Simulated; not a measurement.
System: SiC2N4 (Pn-3m, No. 224, 14 atoms in the cell; start mp-30160). Method: PBEsol (PAW).

Numerical settings: plane-wave cutoff 520 eV, 6×6×6 k mesh, Fermi–Dirac smearing 0.01 eV, scalar-relativistic PAW data made under PBE.

Cell (relaxed with PBEsol):

```
C2N4Si
1.0
    6.66845     0.00000     0.00000
    0.00000     6.66845     0.00000
    0.00000     0.00000     6.66845
Si C N
2 4 8
Direct
  0.50000   0.50000   0.50000
  0.00000   0.00000   0.00000
  0.75000   0.25000   0.25000
  0.25000   0.25000   0.75000
  0.25000   0.75000   0.25000
  0.75000   0.75000   0.75000
  0.14552   0.85448   0.14552
  0.64552   0.64552   0.64552
  0.85448   0.14552   0.14552
  0.35448   0.35448   0.64552
  0.14552   0.14552   0.85448
  0.64552   0.35448   0.35448
  0.85448   0.85448   0.85448
  0.35448   0.64552   0.35448
```

Q: Give the computed band gap, smallest direct gap on the k points sampled and direct gap at Γ.

A: 
band gap: 4.23 eV
smallest direct gap on the k points sampled: 4.24 eV
direct gap at Γ: 4.38 eV

A start named mp-… is a Materials Project structure, which need not be a measured phase.

The program is a first-principles code.
